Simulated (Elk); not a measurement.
A self-consistent single point of LiF (Fm-3m, 2 atoms in the cell) with Elk.

Computed with PBEsol, all-electron FP-LAPW, Elk's shipped species files, APW+lo basis with extra local orbitals run with Elk.

```xyz
2
Lattice="0.0000 2.0150 2.0150 2.0150 0.0000 2.0150 2.0150 2.0150 0.0000" Properties=species:S:1:pos:R:3 pbc="T T T"
Li     0.0000     0.0000     0.0000
F      2.0150     2.0150     2.0150
```

Reference input (self-consistent single point, DFT, PBE, all-electron FP-LAPW, Elk's shipped species files, APW+lo basis with extra local orbitals): xctype = 20; rgkmax = 8; swidth = 0.000734986 Ha; ngridk = 7 7 7; tforce = true; gmaxvr = 18 1/bohr; lmaxapw = 10; lmaxo = 8; nxlo = 2; lorbcnd = true; lradstp = 2; nrmtscf = 2. This run's input differs from it in these lines:

```diff
@@ -4,3 +4,3 @@
 xctype
-  20
+  22
```

Output, abridged:

```
│ Self-consistent loop started │
│ Loop number : 1 │
 total energy                :     -109.946171315
│ Loop number : 2 │
 total energy                :     -109.894894509
RMS change in Kohn-Sham potential (target) :    12.37607063     (  0.1000000000E-05)
Absolute change in total energy (target)   :   0.5127680643E-01 (  0.1000000000E-03)
│ Loop number : 3 │
 total energy                :     -109.231890816
RMS change in Kohn-Sham potential (target) :    9.139981908     (  0.1000000000E-05)
Absolute change in total energy (target)   :   0.6758228949     (  0.1000000000E-03)
│ Loop number : 4 │
   [... lines left out ...]
Absolute change in total energy (target)   :   0.7725684384E-04 (  0.1000000000E-03)
│ Loop number : 14 │
 total energy                :     -107.204325369
RMS change in Kohn-Sham potential (target) :   0.1006387802E-05 (  0.1000000000E-05)
Absolute change in total energy (target)   :   0.1794016333E-04 (  0.1000000000E-03)
│ Loop number : 15 │
 total energy                :     -107.204325364
RMS change in Kohn-Sham potential (target) :   0.2698734202E-06 (  0.1000000000E-05)
Absolute change in total energy (target)   :   0.4489533197E-05 (  0.1000000000E-03)
Convergence targets achieved

│ Loop number : 16 │

Energies :
 Fermi                       :    -0.360189835355E-01
 total energy                :     -107.204325423

Density of states at Fermi energy :   0.1360552931E-06
 (states/Hartree/unit cell)

Estimated indirect band gap :   0.3271204898
 from k-point      1 to k-point      1
Estimated direct band gap   :   0.3271204898
 at k-point      1

Charges :
 core                        :    2.000000000
 valence                     :    10.00000000
 interstitial                :   0.9977152906
 muffin-tins (core leakage)
  species :    1 (Li)
   atom    1                 :    2.128931836     (   0.000000000    )
  species :    2 (F)
   atom    1                 :    8.873352873     (  0.1647695314E-09)
 total in muffin-tins        :    11.00228471
   [... lines left out ...]
   total force               :    -0.00000000   -0.00000000   -0.00000000
   total magnitude           :     0.00000000
 species :    2 (F)
  atom :    1
   Hellmann-Feynman          :     0.00000000   -0.00000000    0.00000000
   IBS                       :    -0.00000000    0.00000000   -0.00000000
   total force               :     0.00000000    0.00000000    0.00000000
   total magnitude           :     0.00000000
```

The run converged in 16 iterations. The count includes the last loop, which Elk runs after its targets are met. Against the reference run the gap on the mesh goes from 9.072 to 8.901 eV.

The starting cell has typed, rounded lattice constants, without a prior relaxation at this level. Values depend on the basis (sphere radii, cutoffs, local orbitals), which need not be converged.
